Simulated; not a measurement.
Consider Cu in the fcc (Cu type) structure (space group Fm-3m, No. 225; a = 3.5768 Å; relaxed with 0.1 eV smearing). Axes: x, y, z lie along the cube axes.

Method: plane-wave PAW DFT at the r2SCAN level (unnamed code 500 eV), no SOC.

Strains are applied to the cell and any free atomic positions relax.

One change was made to it. Results:

```json
[
 {"quantity": "energy relative to the base (free energy F)", "base": "0 meV/atom", "after": "+0.1 meV/atom"},
 {"quantity": "shortest interatomic distance", "base": "2.529 Å", "after": "2.522 Å"}
]
```

**Question.** Which change produced these results?
(A) tensor shear ε_xy = +0.86 %
(B) tensor shear ε_xy = +1.14 %
(C) tensor shear ε_xy = +1.43 %
(D) tensor shear ε_xy = +0.29 %
(E) tensor shear ε_xy = +2.00 %

**Answer.** D, tensor shear ε_xy = +0.29 %. For comparison, the shortest interatomic distance in the other runs: tensor shear ε_xy = +1.14 % gives 2.500 Å; tensor shear ε_xy = +2.00 % gives 2.479 Å; tensor shear ε_xy = +1.43 % gives 2.493 Å; tensor shear ε_xy = +0.86 % gives 2.507 Å.

Stability against distortions was not tested. The final runs are not spin-polarised.
